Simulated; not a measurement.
Band structure of MoS2 (P1, 6 atoms in the cell).

```xyz
6
Lattice="3.1854 0.0000 0.0000 -1.5927 2.7587 0.0000 0.0000 0.0000 13.1784" Properties=species:S:1:pos:R:3 pbc="T T T"
Mo     0.0065     0.0067     3.3041
Mo     0.0118    -0.0043     9.8546
S     -0.0260     1.8369     4.8393
S      1.5658     0.9419     8.3637
S      1.5973     0.8980    11.4191
S      0.0300     1.8381     1.7544
```

Computed with PBEsol, PAW files made with PBE (plane waves).

Settings: kpoints.mp_grid.grid = 6 6 2; hamiltonian.xc = pbesol; hamiltonian.pseudopotentials = {kind: paw} (the program's default PAW files); scf.occupations.method = fixed; kpoints.band_path.npoints = 8.

The starting cell comes from a database of computed structures (which also holds hypothetical and non-ambient phases and stackings), without a prior relaxation at this level. Its atoms were displaced at random from the sites of space group no. 194.

Q: Predict the gap along the standard path and the places of the band edges.

A: The gap along the path is 0.95 eV, from Γ to K; the smallest direct gap on it is 1.56 eV.

Levels in eV from the top of the valence band on the path, bands 23 to 30:
```csv
point,23,24,25,26,27,28,29,30
Γ,-2.12,-1.52,-0.84,0.00,2.03,2.13,2.20,2.23
M,-1.67,-1.59,-1.35,-1.11,1.59,1.65,2.14,2.17
K,-2.68,-2.66,-0.66,-0.62,0.95,1.01,2.52,2.58
A,-2.12,-2.12,-0.35,-0.20,2.03,2.13,2.20,2.22
L,-1.65,-1.61,-1.24,-1.16,1.59,1.65,2.14,2.17
H,-2.68,-2.65,-0.66,-0.62,0.95,1.01,2.42,2.47
```

Keys are those of the program.
